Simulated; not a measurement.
**PBE against r2SCAN: BeO, strain tensor (xx, yy, zz, yz, xz, xy) = (+0.55, −1.83, +1.37, −0.29, +0.07, +1.62) %**

Consider BeO in the wurtzite structure (space group P6_3mc, No. 186; a = 2.712 Å, c = 4.405 Å). Axes: x lies along a and z along c of the hexagonal cell.

(Cell as relaxed with PBE.)

Levels (PAW): PBE (420 eV, no spin-orbit coupling); r2SCAN (500 eV, scalar-relativistic without spin-orbit coupling).

Each level relaxes its own structure.

| base | PBE | r2SCAN |
|---|---|---|
| volume per atom | 7.01 Å³ | 6.85 Å³ |
| lattice parameter a | 2.712 Å | 2.690 Å |
| band gap | 7.45 eV | 8.55 eV |

One thing is altered: the symmetric strain tensor [0.0055 0.0162 0.0007; 0.0162 -0.0183 -0.0029; 0.0007 -0.0029 0.0137], atoms relaxed at fixed cell.

```json
[
 {"quantity": "pressure (mean of the normal stresses, compression positive)", "PBE": "0.0 kbar", "r2SCAN": "…"},
 {"quantity": "shift of the gap caused by the change", "PBE": "-0.20 eV", "r2SCAN": "…"}
]
```

### Question
What does r2SCAN give?

### Answer

- pressure (mean of the normal stresses, compression positive), r2SCAN: 0.1 kbar
- shift of the gap caused by the change, r2SCAN: -0.20 eV

The two agree on the shift of the gap caused by the change. Neither level is exact; r2SCAN is the comparison here, not a measurement.

Stability against distortions was not tested.
